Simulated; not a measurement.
Consider a periodic stack without vacuum, bcc W (0 0 1) on polar orthorhombic HfO2 (1 0 0) (film strained to the substrate, started from cuts of the bulks and a machine-learned relaxation; slabs Hf20O48 and W30, which can lie off the formulas): substrate slab Hf20O48, film W30, surface cells [[-1, 1], [-1, -1]] and [[-2, 1], [-1, -2]], film strained by +0.7 and +1.3 %, outermost planes O/O and W/W as cut, which need not be the usual terminations and can put a slab off its formula. Its start:

```xyz
98
Lattice="7.1915 0.0000 0.0094 -0.0454 7.1914 0.0145 0.6273 1.2532 26.2731" Properties=species:S:1:pos:R:3 pbc="T T T"
Hf     2.0665     7.1067     2.7982
Hf     5.6113     3.5035     2.7533
Hf     3.7638     5.2585     4.9795
Hf     7.3590     1.6402     4.9172
Hf     5.5846     6.9979     2.2017
Hf     2.0497     3.4452     2.2221
Hf     3.7505     1.6940     5.6563
Hf     7.3164     5.2728     5.6373
O      0.5011     6.8552     4.3478
O      4.1796     3.3129     4.4992
O      2.3254     5.1362     3.2768
O      5.8847     1.4549     3.3177
O      5.5982     1.0714     0.4279
O      2.0774     4.6627     0.4405
O      3.9416     3.1081     1.8667
O      0.4156     7.2861     1.4943
O      3.6253     7.0827     1.4549
O      7.2191     2.9774     1.5117
O      2.0348     2.0942     0.4873
O      5.7500     5.1278     0.9567
O      1.7633     1.8329     3.4029
O      5.2880     5.4514     3.4433
O      3.4444     7.2570     4.4081
O     -0.0924     3.6452     4.3704
Hf     1.9113     7.1197     8.5137
Hf     5.5282     3.5223     8.5193
Hf     3.7103     5.3022    10.5979
Hf     7.3111     1.7203    10.6142
Hf     5.5384     7.1077     7.7782
Hf     1.9351     3.5033     7.7643
Hf     3.6866     1.7030    11.3919
Hf     7.2990     5.3350    11.4082
O      0.4728     6.9091    10.1378
O      4.0813     3.2989    10.1417
O      2.3008     5.1246     8.9233
O      5.9474     1.5375     8.9150
O      5.7479     1.3070     6.0921
O      2.1105     4.9025     6.0862
O      3.9327     3.1362     7.2769
O      0.3371     6.7427     7.2367
O      3.5350     7.4625     7.2937
O      7.1340     3.8737     7.2783
O      1.7578     2.0323     6.1327
O      5.3516     5.6529     6.1569
O      1.5700     1.9131     8.9666
O      5.1240     5.5033     8.9485
O      3.2903     7.2991    10.1694
O      6.9360     3.7256    10.1684
Hf     1.8972     7.0402    14.3349
Hf     5.5077     3.5337    14.1981
Hf     5.4652     7.1349    13.4915
Hf     1.9263     3.5445    13.4574
O      0.6191     6.7463    16.1429
O      4.2571     3.1970    16.0696
O      2.1960     5.1293    14.5901
O      5.8677     1.5446    14.5291
O      5.6759     1.3149    11.7145
O      2.1081     4.9087    11.7875
O      3.8883     3.1355    13.0073
O      7.5306     6.7769    13.0799
O      3.4238     7.4976    13.0794
O      7.1262     3.8787    13.0251
O      1.6868     2.0800    11.8489
O      5.3187     5.7143    11.7416
O      1.8919     2.0590    14.9815
O      5.1801     5.5052    14.5094
O      3.3945     7.5613    15.9986
O      6.7182     3.8583    15.9608
W      4.8811     1.5350    19.0935
W      6.2947     5.8191    19.1597
W      2.0079     7.3649    19.1412
W      3.4004     4.3886    19.0623
W      0.6708     2.9477    19.0209
W      4.1272     6.5987    17.6231
W      5.7254     3.6613    17.5517
W      1.2579     5.3555    17.5755
W      2.7855     2.1191    16.8273
W      7.0258     0.6881    17.5860
W      4.9302     1.5822    22.2471
W      6.3431     5.8362    22.2481
W      1.9483     7.2780    22.2508
W      3.4701     4.3865    22.2469
W      0.5700     2.9677    22.1384
W      4.1266     6.5502    20.6718
W      5.6111     3.6724    20.6446
W      1.3240     5.1225    20.6472
W      2.7673     2.2689    20.7070
W      7.0015     8.0240    20.6603
W      4.7855     1.4540    25.4988
W      6.3198     6.0334    25.3325
W      2.0263     7.0839    25.2424
W      3.5286     4.5212    25.2792
W      0.8374     2.8582    26.2182
W      4.1909     6.6151    23.7178
W      5.6355     3.6872    23.8352
W      1.2305     5.0258    23.7830
W      2.7178     2.2286    23.7859
W      7.0407     8.0768    23.8241
```

The start was prepared with a machine-learned potential, and the result is one local minimum, with the in-plane cell held and forces under 0.04 eV/Å; the film can end far from its bulk form.

The numbers are results of PBE (plane waves to 420 eV, PAW), not measurements. Spin–orbit coupling is left out; the runs are not spin-polarised. Its k-point mesh 4×4×1, Fermi–Dirac width 0.05 eV.

Task: Predict the relaxed interface.

Result: The interface area comes out as 51.7 Å², the period is 24.79 Å and the heights between the nearest atoms of the two slabs at the two interfaces comes out as 0.36 and 0.41 Å. The Hf–W contacts across the interfaces within 1.22 times the sum of covalent radii comes out as 24, mean 3.68 Å. The O–W contacts across the interfaces within 1.22 times the sum of covalent radii is 24, mean 2.09 Å.
